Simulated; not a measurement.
Consider WSe2 (space group P6_3/mmc, No. 194; a = 3.2305 Å, c = 12.4111 Å; layered, stacked along the Cartesian z axis). Axes: x lies along a and z along c of the hexagonal cell.

Method: PBEsol-D3(BJ), PAW, cutoff 420 eV, spin-orbit coupling left out.

Base values:

Pressure: 0.0 kbar
Hole mass: 1.5 mₑ along c, 0.60 mₑ across (at Γ)
Band gap: 0.67 eV

It is then changed as follows: tensor shear ε_xz = +0.67 % (engineering shear γ = 0.0134); the atoms relax in the strained cell.

Question: What does the calculation give for the pressure, energy relative to the base and hole mass after the change?

Answer: The pressure (mean of the normal stresses, compression positive) is nearly the same (0.3 kbar after the change, 0.0 kbar before); the energy grows by 0.4 meV/atom; and the hole mass changes from 1.5 mₑ along c, 0.60 mₑ across (at Γ) to 1.5 mₑ along z, 0.60 mₑ across (at Γ), so it stays the same to these digits.

With W present, leaving out spin-orbit coupling can change the band edges. Masses are band curvatures over ±0.01 Å⁻¹ around the edge. Stability against distortions was not tested.
